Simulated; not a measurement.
Point defect Mg on the Zr site + O vacancy in metastable polar orthorhombic ZrO2

The numbers are results of PBE, PAW (plane waves to 420 eV), not measurements. Cell: 96 sites, 2×2×2; final energies on a 2×2×2 shifted mesh. Sites at the start: the Zr site; O(1,3-fold) 2.04 Å away. Charged cells carry a point-charge image correction with potential alignment at far atoms. Dielectric constants: PBE linear response of the host. A cell of this size leaves errors of a few tenths of an eV.  Spin–orbit coupling is left out. Each state is the lowest found from its start.

Formation energies E_f are given with the Fermi level at the valence-band maximum. Chemical conditions: O-rich (Δμ(O) = 0.00 eV, Δμ(Zr) = -10.19 eV, Δμ(Mg) = -5.37 eV, bounded by rock-salt MgO; only phases computed here count, gases as isolated molecules at 0 K); Zr-rich (Δμ(O) = -5.09 eV, Δμ(Zr) = 0.00 eV, Δμ(Mg) = -0.27 eV, bounded by rock-salt MgO; only phases computed here count, gases as isolated molecules at 0 K). Reference phases: Mg: hcp Mg, O: O2 molecule in a box, Zr: hcp Zr.

```csv
charge,moment (μB),point group,largest move off a lattice site (Å),image correction with alignment (eV),"E_f, O-rich (eV)","E_f, Zr-rich (eV)"
+2†,not spin-polarised,–,0.35,-0.46,–,–
+1*,1.0,C1,0.36,–,–,–
0,not spin-polarised,C1,0.36,0.00,1.61,1.61
```

* At this level the carrier isn't localised at the defect: at charge +1 holes occupy the valence band. Such a state is shallow or no state of the defect, and this cell gives it no level.

† Not settled in this cell, so no level is given: charge +2: a level filled in part, carriers not clearly localised, level within 0.1 eV of a band edge or past it.

Point groups are those of the whole cell at tolerances of 0.03 and 0.1 Å ("near" where only the looser one holds); none is given for unsettled states.

Flagged in the runs: a host whose relaxation on this sampling wasn't shown to rest, a strain field that reaches the edge of the cell.

All states together cost around 4 core-hours (rough).
